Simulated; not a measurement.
**The (210) surface of rock-salt CaO in its 1x1 cell (cut with top plane Ca + O, bottom plane Ca + O), outermost plane spacing 1.08 Å in the ideal cut**

All values below come from PBE (plane waves to 420 eV, PAW).

Model: 22-atom slab, Ca11O11, 10.8 Å thick at the start, 6x5x1 mesh, Fermi-Dirac 0.025 eV, dipole correction, all atoms relaxed; held to the part of the start's symmetry that mesh and held atoms allow; no spin, no spin-orbit, no U.

```yaml
surface energy (mean of both faces): 1.06 J/m²
surface_energy_before_relaxation: 1.28 J/m²
ionisation potential (bulk valence edge below the top vacuum level): 4.30 eV
electron affinity (the ionisation potential less the bulk band gap): 0.64 eV
gap_of_the_slab_on_its_k_mesh: 2.83 eV
highest_filled_level_below_the_top_vacuum_level: 4.11 eV
energy_released_by_relaxation: 0.72 eV
cost: about 7 core-minutes (a rough figure)
```
